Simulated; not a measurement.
Start from SnSe2 in the CdI2 type structure (space group P-3m1, No. 164; a = 3.840 Å, c = 6.006 Å; layered, stacked along the Cartesian z axis).

(Cell as relaxed with PBE-D3(BJ).)

Levels (PAW): PBE-D3(BJ) (420 eV, no spin-orbit coupling); r2SCAN+rVV10 (500 eV, no SOC).

Each level relaxes its own structure.

```json
[
 {"quantity": "volume per atom", "PBE-D3(BJ)": "25.57 Å³", "r2SCAN+rVV10": "[?]"},
 {"quantity": "lattice parameter a", "PBE-D3(BJ)": "3.840 Å", "r2SCAN+rVV10": "[?]"},
 {"quantity": "lattice parameter c", "PBE-D3(BJ)": "6.006 Å", "r2SCAN+rVV10": "[?]"},
 {"quantity": "band gap", "PBE-D3(BJ)": "0.36 eV", "r2SCAN+rVV10": "[?]"},
 {"quantity": "gap character", "PBE-D3(BJ)": "indirect, K–Γ (79 % along) → k = (0, 0.400, 1/3) in the run's primitive reciprocal basis", "r2SCAN+rVV10": "[?]"}
]
```

Question: What does r2SCAN+rVV10 give?

Answer: 
- volume per atom, r2SCAN+rVV10: 26.33 Å³
- lattice parameter a, r2SCAN+rVV10: 3.826 Å
- lattice parameter c, r2SCAN+rVV10: 6.231 Å
- band gap, r2SCAN+rVV10: 0.94 eV
- gap character, r2SCAN+rVV10: indirect, K–Γ (71 % along) → k = (0, -1/2, 1/3) in the run's primitive reciprocal basis

PBE-D3(BJ)'s volume per atom lies 0.76 Å³ below r2SCAN+rVV10's (2.9 %); PBE-D3(BJ)'s lattice parameter a lies 0.014 Å above r2SCAN+rVV10's (0.4 %); PBE-D3(BJ)'s lattice parameter c lies 0.225 Å below r2SCAN+rVV10's (3.6 %); PBE-D3(BJ)'s band gap lies 0.58 eV below r2SCAN+rVV10's; both gaps are indirect, with the valence edge on the K–Γ line, and the conduction edges lie only one step of the 10×10×6 k-mesh apart, so their exact positions are resolved no better than that. Neither level is exact; r2SCAN+rVV10 is the comparison here, not a measurement.

Whether these cells are dynamically stable was not tested.
